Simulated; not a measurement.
Tl: energy against strain

Tl (hcp, P6_3/mmc, 28.627 Å³/atom at rest, c along z) under a strain ε along a direction in the basal plane (axis x), the other axes held. PBEsol in a plane-wave DFT program (PAW, default set), 420 eV, 19×19×11 Γ-centred mesh, Fermi-Dirac smearing 0.10 eV; ions are relaxed within the symmetry of each cell.

Here s stands for strain and y for E less E0.

```csv
strain (%),E less E0 (meV/atom)
-1.50,0.80
-1.00,0.34
-0.50,0.09
0.00,0.00
0.50,0.10
1.00,0.35
1.50,0.77
3.00,?
```

Fit y of the 7 rows that show it with a parabola. Least squares gives y = 0.003 - 0.0043·s + 0.3467·s². Residuals (row less fit): 0.010, -0.014, -0.002, -0.003, 0.012, 0.005, -0.007; standard error 0.012 (degrees of freedom: 4). Twice the quadratic coefficient over the volume, 2 × 0.3467 meV × 10⁴ × 0.1602 / 28.627 Å³, is the elastic constant C11 = 39 ± 0.6 GPa.

Question: Predict the withheld y at s = 3.00 from the fit, and compare with the calculation.

Answer: y = 0.003 - 0.0043 × 3.0 + 0.3467 × 3.0² = 3.110 meV/atom. The calculation gives 2.94 meV/atom, 0.170 meV/atom below the prediction (5.8 % of the range of y in the table). The row lies outside the fitted rows, so this is an extrapolation. From the scatter of the fitted rows alone, a prediction at this place has a standard error of 0.044 meV/atom, so the miss is 3.9 times that.

One order more, fitted to all 13 runs of the series, follows each within 0.01, so the miss is the next term of a smooth law. In a metal these values are sensitive to mesh and smearing; energies are taken to zero smearing, stresses follow the free energy. Rows are the converged runs of the series near zero and its far end; series whose fitted rows scatter by over a few per cent of the range, as at a crossing or softening among them, aren't shown in this form. Most that stay on the fit to the last digits aren't either.
